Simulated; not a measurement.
Input:

```yaml
crystal:
  lattice:
    - [3.94662, 0.00000, 0.00000]
    - [1.97331, 3.41787, 0.00000]
    - [1.97331, -1.13929, 3.29864]
  atoms:
    - { symbol: Ge, position: [0.99785, 0.00107, 0.00322] }
    - { symbol: Ge, position: [0.50215, 0.24893, 0.74678] }
```

No spin polarisation.

Level of theory: DFT with PBEsol, PAW potentials and a 420 eV plane-wave cutoff, without spin-orbit coupling. Settings: 14×14×14 k-points, 0.05 eV Fermi–Dirac smearing.

Q: Predict the band gap, pressure and space group.

A: The band gap is almost closed, at about 0.008 eV (indirect), and the pressure (mean of the normal stresses, compression positive) comes out as 2.0 GPa. The space group is R-3m (No. 166).

The cells carry an imposed strain or load. Whether these cells are dynamically stable was not tested. The cell was made from Ge in the diamond structure (space group Fd-3m, No. 227) by this change: biaxial strain −1.67 %, plane normal [111], relaxed out of plane. The zero or small gap of Ge can change with the level of theory.
